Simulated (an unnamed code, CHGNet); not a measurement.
# NiAs-type CoSb: lattice constant a by level of theory

No measured value is used here.

```csv
level (code),value (Å)
CHGNet 0.3.0,3.972
LDA (unnamed code),___
PBE (unnamed code),3.881
PBEsol-D3(BJ) (unnamed code),3.781
r²SCAN+rVV10 (unnamed code),___
B3LYP (VWN-RPA form) (unnamed code),3.874
Hartree–Fock (unnamed code),3.987
```

**Question.** Fill in the missing entries.

**Answer.** 
- LDA (unnamed code), value (Å): 3.789
- r²SCAN+rVV10 (unnamed code), value (Å): 3.835

The crystal itself was run without spin with LDA, PBE, PBEsol-D3(BJ), r²SCAN+rVV10, B3LYP (VWN-RPA form), Hartree–Fock; a magnetic state was not tried in these runs. B3LYP (VWN-RPA form), Hartree–Fock: the run has no spin polarisation, so it can have missed a magnetic state. Cutoffs and k meshes differ between the levels. The unnamed code's density-functional and Hartree–Fock values are scalar-relativistic unless marked +SOC, with PAW data made under PBE.

Machine-learned potentials (CHGNet 0.3.0) are trained on DFT data: a solid inside that data is no test of them.
